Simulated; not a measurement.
A computed series for NaF: point defects

Start from a 16-atom supercell of NaF in the rock salt structure (space group Fm-3m, No. 225) at its relaxed geometry.

```
NaF
1.0
    0.00000     4.59450     4.59450
    4.59450     0.00000     4.59450
    4.59450     4.59450     0.00000
F Na
8 8
Direct
  0.00000   0.00000   0.00000
  0.00000   0.00000   0.50000
  0.00000   0.50000   0.00000
  0.00000   0.50000   0.50000
  0.50000   0.00000   0.00000
  0.50000   0.00000   0.50000
  0.50000   0.50000   0.00000
  0.50000   0.50000   0.50000
  0.25000   0.25000   0.25000
  0.25000   0.25000   0.75000
  0.25000   0.75000   0.25000
  0.25000   0.75000   0.75000
  0.75000   0.25000   0.25000
  0.75000   0.25000   0.75000
  0.75000   0.75000   0.25000
  0.75000   0.75000   0.75000
```

One neutral defect a cell, atoms relaxed at fixed cell.

All numbers come from r2SCAN, no SOC.

| case | largest displacement of a host atom from its site in the perfect cell | pressure |
|---|---|---|
| perfect supercell | – | 0.0 GPa |
| K on a Na site, symmetric start | 0.12 Å | 4.3 GPa |
| F on a Na site (antisite) | 0.24 Å | 1.3 GPa |
| Na on a F site (antisite) | 0.34 Å | 9.2 GPa |
| F vacancy | 0.03 Å | ___ |
| Na interstitial (started 1.80 Å from the nearest host atom) | ___ | 10.9 GPa |

### Question
Some entries are withheld; estimate them.

### Answer

- F vacancy, pressure: 1.7 GPa
- Na interstitial (started 1.80 Å from the nearest host atom), largest displacement of a host atom from its site in the perfect cell: 0.27 Å

Perfect NaF is non-magnetic; other spin states of the defects were not ruled out. The cell is small, so the values are those of an ordered compound at a high defect concentration; dilute-limit values will differ. The mesh was chosen for an insulator and is coarse for the gapless case. Defects with a symmetric start kept the site's symmetry and may sit on a saddle; the others started slightly shaken. Seeded moments were not kept for K on a Na site, Na on a F site (antisite) and Na interstitial (started 1.80 Å from the nearest host atom).
